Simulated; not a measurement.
Consider the following.

Host crystal: wurtzite ZnO, with a band gap (PBE, scalar-relativistic without spin-orbit coupling).

End structure of CH3 on the 1x1 (10-10) surface of wurtzite ZnO (cut with top plane O + Zn), one in a 1x1 cell, started at the site 'hollow O':

```yaml
crystal:
  lattice:
    - [3.27949, 0.00000, 0.00000]
    - [0.00000, 5.29379, 0.00000]
    - [0.00000, 0.00000, 28.50000]
  atoms:
    - { symbol: O, position: [0.50000, 0.37743, 0.33452] }
    - { symbol: Zn, position: [0.50000, 0.03125, 0.34633] }
    - { symbol: O, position: [0.00000, 0.87215, 0.36753] }
    - { symbol: Zn, position: [0.00000, 0.49479, 0.36289] }
    - { symbol: O, position: [0.00000, 0.37176, 0.43285] }
    - { symbol: Zn, position: [0.00000, 0.99599, 0.43628] }
    - { symbol: O, position: [0.50000, 0.87015, 0.46746] }
    - { symbol: Zn, position: [0.50000, 0.49048, 0.46515] }
    - { symbol: O, position: [0.50043, 0.37146, 0.53269] }
    - { symbol: Zn, position: [0.49900, 0.99382, 0.53359] }
    - { symbol: O, position: [0.99880, 0.87208, 0.56894] }
    - { symbol: Zn, position: [0.00055, 0.49183, 0.56493] }
    - { symbol: O, position: [0.00438, 0.37667, 0.63306] }
    - { symbol: Zn, position: [0.99960, 0.00401, 0.63299] }
    - { symbol: O, position: [0.49886, 0.88413, 0.67323] }
    - { symbol: Zn, position: [0.50521, 0.48899, 0.66625] }
    - { symbol: C, position: [0.49029, 0.95123, 0.72245] }
    - { symbol: H, position: [0.79639, 0.95683, 0.73719] }
    - { symbol: H, position: [0.35254, 0.13988, 0.72719] }
    - { symbol: H, position: [0.31454, 0.80972, 0.74219] }
```

Model: 20-atom slab, 9.4 Å thick at the start under the adsorbate (thin: gaps and levels are the slab's own), 6x4x1 mesh, Fermi-Dirac 0.01 eV, dipole correction, 8 atoms held, the rest relaxed; no symmetry held; spin-polarised, ending with about 0.1 μB a cell, a value that depends on the mesh; orders that need a larger cell were not tried, no spin-orbit, no U, no dispersion correction. The slab shows no gap over 0.04 eV on its mesh. At the end it is bonded to O. In PBE it is, or lies within 0.03 eV of, the lowest of the starts that converged.

A negative adsorption energy means that the adsorbate is more stable on the surface than in its reference.

Problem. What is the computed adsorption energy against CH4(g) − ½ H2(g) (PBE)?

Solution. 1.91 eV

Problem. What is the computed change of the step from the bottom to the top vacuum level, against the clean slab (PBE)?

Solution. -1.97 eV
